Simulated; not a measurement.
## Co3Mo, pressure series

The parent structure is Co$_{3}$Mo (space group P6_3/mmc, No. 194; a = 5.039 Å, c = 4.030 Å; weakly magnetic (sensitive to the mesh)).

Cell and atoms are relaxed at each pressure.

Level of theory: PBEsol (PAW, no spin-orbit coupling).

| pressure (GPa) | volume per atom (Å³/atom) |
|---|---|
| 0 | 11.076 |
| 0.3 | 11.065 |
| 0.7 | 11.050 |
| 1.5 | ? |
| 3 | 10.964 |
| 5 | 10.893 |
| 7.5 | 10.807 |
| 10 | 10.725 |

Fit the third-order Birch–Murnaghan form P(V) = (3B₀/2)[(V₀/V)^(7/3) − (V₀/V)^(5/3)]·[1 + (3/4)(B₀′ − 4)((V₀/V)^(2/3) − 1)] (squares taken in P) to the rows shown and predict the withheld row.

Least squares on the printed values gives V₀ = 11.076 Å³/atom, B₀ = 288 GPa, B₀′ = 4.6; this predicts 11.019 Å³/atom, and the run gives 11.020 Å³/atom, in agreement.

Other magnetic orders, which the real material may have, were not ruled out. Load acts through the strain it causes; cell and atoms are relaxed under it. Whether these cells are dynamically stable was not tested. No other phases were tried under pressure. Starting moments died away, wholly or in part, for the base; another magnetic solution may exist.
